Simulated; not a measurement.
## Cubic perovskite TlCdF3

Method: PBEsol+SOC (PAW).

Run with plane-wave cutoff 520 eV, 8×8×8 k mesh, Fermi–Dirac smearing 0.01 eV, PAW data made under PBE.

Cell: relaxed at this level.

For cubic perovskite TlCdF3, the equilibrium volume per atom comes out as 17.00 Å³/atom, the bulk modulus is 67.2 GPa and the band gap is 3.49 eV (indirect). The smallest direct gap on the k points sampled is 3.97 eV, the direct gap at Γ is 6.41 eV and the lattice constant a is 4.397 Å. The pressure derivative B′ of the bulk modulus is 5.0.

The computed numbers hold no vibrational or temperature effects.

The program is an electronic-structure code.
